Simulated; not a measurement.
We look at the energy of the reaction as written. Reaction: 1/2 cell B → cell A. Negative: the products are lower in energy.

Cell A: a sheet of composition Si, 1 atom, square cell of 2.40 Å (5.8 Å²), symmetry P4/mmm within 0.02 Å, 0.0 Å thick under 16 Å of vacuum, in-plane vectors relaxed; planes from bottom to top: Si; a model cell; spin state with PBE: run without spin, k-point mesh 14×14×1.
```xyz
1
Lattice="2.4036 0.0000 0.0000 0.0000 2.4036 0.0000 0.0000 0.0000 16.0000" Properties=species:S:1:pos:R:3 pbc="T T T"
Si     0.0000     0.0000     8.0000
```

Cell B: a sheet of composition Si2 laid out as a (111) plane of Si (diamond, Fd-3m), 2 atoms, hexagonal cell of 3.87 Å (13.0 Å²), symmetry P-3m1 within 0.02 Å, 0.4 Å thick under 16 Å of vacuum, in-plane vectors held at the crystal's; planes from bottom to top: Si2; all atoms within 0.5 Å of the crystal's sites, in a cell too small to show a reconstruction, which faces of such crystals often take at lower energy; a model cell; spin state with PBE: run without spin, k-point mesh 9×9×1.
```xyz
2
Lattice="3.8677 0.0000 0.0000 -1.9338 3.3495 0.0000 0.0000 0.0000 16.4497" Properties=species:S:1:pos:R:3 pbc="T T T"
Si     0.0000     2.2330     8.4497
Si     1.9338     1.1165     8.0000
```

All numbers come from an electronic-structure code, plane waves with PAW, its PAW set soft_1, cutoff 420 eV, 500 eV for r2SCAN. The structures are at rest with PBE, within the held lattices; other levels are single points on them. Neutral cells; Fermi-Dirac smearing of at most 0.05 eV in the solids, energies taken to zero width. The lattices are those relaxed with PBE or held as stated, so at other levels the solids can be strained, which adds to the spread. A dispersion term (D3(BJ), or D4 for r2SCAN) was computed beside these levels and is taken off wherever the name lacks it. Space groups of crystals are read within 0.01 Å. Static lattices, no vibrational contributions. The cells' k-point meshes differ in density, so the last digit is unsettled. Cell A has symmetry P4/mmm within 0.02 Å and got no random move, so less symmetric positions, which may lie lower, weren't tried. Cell B has symmetry P-3m1 within 0.02 Å and got no random move, so less symmetric positions, which may lie lower, weren't tried.

Problem. Estimate the value that r2SCAN returns for this input.

Solution. 0.34 eV, for 1/2 cell B → cell A.

Problem. What do the other levels give, and how wide is the spread?

Solution. 
```
Method  value (eV)  less r2SCAN
------  ----------  -----------
PBE           0.26        -0.08
```

The two levels differ by about 0.08 eV and agree that cell A lies higher per atom. Without a measured value, this doesn't show which is nearer the truth.
